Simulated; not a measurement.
bcc Mo (1 1 0) on silicon (0 0 1), 2 Te added to 5 surface sites at each interface (film strained to the substrate, faces as cut)

A periodic stack without vacuum, bcc Mo (1 1 0) on silicon (0 0 1), 2 Te added to 5 surface sites at each interface (film strained to the substrate, faces as cut): substrate slab Si60, film Mo50Te4, surface cells [[0, -1], [5, 1]] and [[3, 1], [8, 6]], film strained by +1.2 and +4.6 %, faces Si/Si and Mo/Mo as cut (like faces can put a slab off its formula).

The start was prepared with a machine-learned potential, and the result is one local minimum, with the in-plane cell held and forces under 0.04 eV/Å; the film can end far from its bulk form.

All values below come from PBE (plane waves to 420 eV, PAW). Scalar-relativistic, without spin–orbit coupling; the runs are not spin-polarised. Its k-point mesh 6×2×1, Fermi–Dirac width 0.05 eV.

- interface area: 74.8 Å²
- period: 28.41 Å
- gaps between the outermost planes at the two interfaces: -0.34 and 0.21 Å
- Mo–Si contacts across the interfaces within 1.22 times the sum of covalent radii: 25, mean 2.68 Å
- Si–Te contacts across the interfaces within 1.22 times the sum of covalent radii: 10, mean 2.85 Å
- hole barrier (PBE): 0.29 eV
- electron barrier (PBE): 0.32 eV

```xyz
114
Lattice="5.4695 0.0007 -0.0739 8.2063 13.6731 0.1735 -0.6671 1.3556 28.4585" Properties=species:S:1:pos:R:3 pbc="T T T"
Si     8.3764    13.9825     1.4155
Si     2.6391     2.8525     1.5038
Si     5.7271     6.3055     1.5245
Si     8.1804     8.8504     1.3183
Si    11.0110    11.4161     1.3108
Si     1.9626     1.1594    -0.1755
Si     4.1918     4.5737     1.6597
Si     6.3463     8.0805    -0.0915
Si     9.7762     9.9547    -0.1197
Si    12.2146    12.9259    -0.0984
Si    11.0824    13.9957     4.2173
Si     5.5646     3.1277     4.0971
Si     8.3368     5.8803     4.1110
Si     5.5438     8.7086     4.1746
Si     8.3073    11.3621     4.2669
Si     4.3029     1.6600     2.7121
Si     6.9219     4.5389     2.7700
Si     4.0838     7.4209     2.8327
Si     6.9221    10.1224     2.8281
Si     9.6664    12.6485     2.8425
Si     8.3827    14.0452     7.0241
Si     2.9071     3.0623     6.8732
Si     5.6136     5.8096     6.8560
Si     8.3141     8.5598     6.8683
Si    11.0678    11.3045     6.9643
Si     1.5476     1.7248     5.4540
Si     4.2300     4.4653     5.5089
Si     6.9156     7.2376     5.4717
Si     9.6876     9.9826     5.5763
Si    12.4407    12.6810     5.6209
Si    11.1728    13.9715     9.7609
Si     5.7231     3.0375     9.6088
Si     8.3589     5.7790     9.5410
Si     5.5965     8.4611     9.6155
Si     8.3504    11.2440     9.6889
Si     4.3204     1.6988     8.2245
Si     7.0095     4.4116     8.1777
Si     4.2264     7.1430     8.2311
Si     6.9727     9.8861     8.3164
Si     9.7409    12.6568     8.3821
Si     8.5480    13.8513    12.5290
Si     3.1239     3.0970    12.3512
Si     5.6126     5.7799    12.3889
Si     8.2779     8.4779    12.3158
Si    11.0843    11.0384    12.3485
Si     1.6862     1.6587    11.0430
Si     4.3463     4.4548    10.9119
Si     6.9664     7.0876    10.9560
Si     9.7054     9.7903    10.9354
Si    12.5068    12.5376    11.1124
Si    11.0615    11.3326    15.6342
Si     6.4418     2.6929    15.1939
Si     7.7601     6.2100    15.2583
Si     5.2531     8.4092    15.4477
Si     8.1610    10.9069    15.3015
Si     4.8481     1.8923    13.5531
Si     7.1646     4.4385    13.6623
Si     4.0881     7.1489    13.8144
Si     6.8240     9.5721    13.8678
Si     9.6185    12.1413    13.8271
Mo     6.1104     6.3119    17.2536
Mo     3.5788     7.5701    17.4288
Mo     9.6116    10.2175    17.3437
Mo     6.6927     8.9619    17.4783
Mo    10.1373    13.0011    17.6104
Mo     7.2125    11.6802    17.5662
Mo     7.6684    14.3604    17.6130
Mo     5.5477     3.3496    17.5270
Mo     2.4703     2.1207    17.4344
Mo     3.0452     4.8115    17.5152
Mo     1.5377     4.1199    19.6137
Mo     4.5755     5.4698    19.5660
Mo     5.1659     8.2127    19.5575
Mo     7.6119     6.8494    19.5462
Mo     5.7208    10.9296    19.7191
Mo     8.1793     9.5731    19.6079
Mo     8.7571    12.2736    19.6893
Mo     1.0445     1.3314    19.6082
Mo    11.7228    13.6587    19.6718
Mo     4.0002     2.7019    19.5725
Mo     2.5595     1.9682    21.7482
Mo     5.5726     3.3422    21.7160
Mo     6.1241     6.1282    21.7147
Mo     3.1177     4.7358    21.7562
Mo     6.6962     8.8639    21.8013
Mo     3.6794     7.4825    21.7904
Mo     9.7020    10.2060    21.8026
Mo    10.2371    12.9243    21.9091
Mo     7.2281    11.5800    21.8910
Mo     7.7681    14.2713    21.9507
Mo    11.7788    13.5740    24.1276
Mo     1.0978     1.2347    23.9616
Mo     1.5885     3.9971    23.9150
Mo     4.0652     2.5971    23.9081
Mo     7.7053     6.7826    23.8623
Mo     4.6093     5.3424    23.8751
Mo     5.2583     8.1246    23.9543
Mo     5.7652    10.8727    24.0979
Mo     8.2529     9.5140    23.9827
Mo     8.7635    12.2007    24.1340
Mo     7.3495    11.4879    26.3143
Mo    10.2911    12.8417    26.3101
Mo     2.5549     1.9176    26.1042
Mo     7.7703    14.1905    26.3551
Mo     3.1429     4.6516    25.9851
Mo     5.6451     3.2202    25.9512
Mo     6.1926     6.0203    25.9751
Mo     6.7375     8.8116    26.0658
Mo     3.7655     7.3912    26.0341
Mo     9.8195    10.0992    26.1759
Te     4.6988     4.7526    15.3981
Te     3.1679     0.6995    15.1755
Te     4.8984     4.7922    28.0349
Te     7.5355     7.1481    28.0572
```
